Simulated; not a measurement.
## CaCl2: pressure series

The parent structure is CaCl$_{2}$ (space group Pnnm, No. 58).

Space group Pnnm (No. 58); a = 6.197 Å, b = 6.420 Å, c = 4.125 Å, α = β = γ = 90.00°

```json
[
 {"atom": "Ca", "site": "2a", "symmetry": "..2/m", "x": "0.0000", "y": "0.0000", "z": "0.0000"},
 {"atom": "Cl", "site": "4g", "symmetry": "..m", "x": "0.2732", "y": "0.3327", "z": "0.0000"}
]
```

Cell and atoms are relaxed at each pressure. Under tension the orthorhombic distortion all but vanishes: at −1 GPa (a = 6.416 Å, b = 6.422 Å) and −2 GPa (a = 6.511 Å, b = 6.513 Å) the structure is practically tetragonal, of rutile type, so these two rows don't show the response of the distorted parent structure alone.

Levels (PAW): PBEsol (420 eV, no spin-orbit coupling); HSE06 (420 eV, no SOC).

Band gaps by level, all at the geometries relaxed with PBEsol:

```
case               PBEsol    HSE06
----------------  -------  -------
base              5.36 eV  7.05 eV
pressure −2 GPa   5.24 eV  6.77 eV
pressure −1 GPa   5.24 eV  6.89 eV
pressure 0.3 GPa  5.39 eV  7.09 eV
pressure 0.7 GPa  5.38 eV  7.06 eV
pressure 1.5 GPa  5.33 eV  7.01 eV
pressure 3 GPa    5.26 eV  6.93 eV
pressure 5 GPa    5.14 eV  6.80 eV
```

Single points use the geometry relaxed with PBEsol. HSE06 was sampled on its mesh, a few special points and the semilocal edge points, so its gap is an upper bound. Load acts through the strain it causes; cell and atoms are relaxed under it. No phonon test of stability was made. No other phases were tried under pressure.
